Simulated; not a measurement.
Base system: InSe in the beta-GaS type structure (space group P6_3/mmc, No. 194; layered, stacked along the Cartesian z axis).

```xyz
8
Lattice="4.0166 0.0000 0.0000 -2.0083 3.4785 0.0000 0.0000 0.0000 16.9326" Properties=species:S:1:pos:R:3 pbc="T T T"
In     0.0000     2.3190    11.3066
In     2.0083     1.1595     2.8403
In     2.0083     1.1595     5.6260
In     0.0000     2.3190    14.0923
Se     0.0000     2.3190     1.5715
Se     2.0083     1.1595    10.0378
Se     2.0083     1.1595    15.3611
Se     0.0000     2.3190     6.8948
```

Method: r2SCAN+rVV10, spin-orbit coupling left out.

Base values:

| Item | Result |
|---|---|
| Volume per atom | 29.57 Å³ |
| Band gap | 0.85 eV |

It is then changed as follows: the layers are restacked (two layers a cell, second shifted by a/√3 one way, start P-6m2; a/√3 is a third of the long diagonal of a hexagonal layer's cell, and shifts in brackets are in units of the in-plane vectors) and relaxed.

Starting cell:

```yaml
crystal:
  lattice:
    - [-2.00829, -3.47846, 0.00000]
    - [-2.00829, 3.47846, 0.00000]
    - [0.00000, 0.00000, -16.93265]
  atoms:
    - { symbol: Se, position: [0.33333, 0.66667, 0.00000] }
    - { symbol: In, position: [0.66667, 0.33333, 0.92507] }
    - { symbol: In, position: [0.66667, 0.33333, 0.76055] }
    - { symbol: Se, position: [0.33333, 0.66667, 0.68562] }
    - { symbol: Se, position: [0.66667, 0.33333, 0.50000] }
    - { symbol: In, position: [0.00000, 0.00000, 0.42507] }
    - { symbol: In, position: [0.00000, 0.00000, 0.26055] }
    - { symbol: Se, position: [0.66667, 0.33333, 0.18562] }
```

**Question.** Predict the new volume per atom and band gap.

**Answer.** The volume per atom shrinks by 0.13 Å³ (29.57 Å³ → 29.44 Å³); the band gap shrinks by 0.056 eV (0.85 eV → 0.80 eV).

Stability against distortions was not tested.
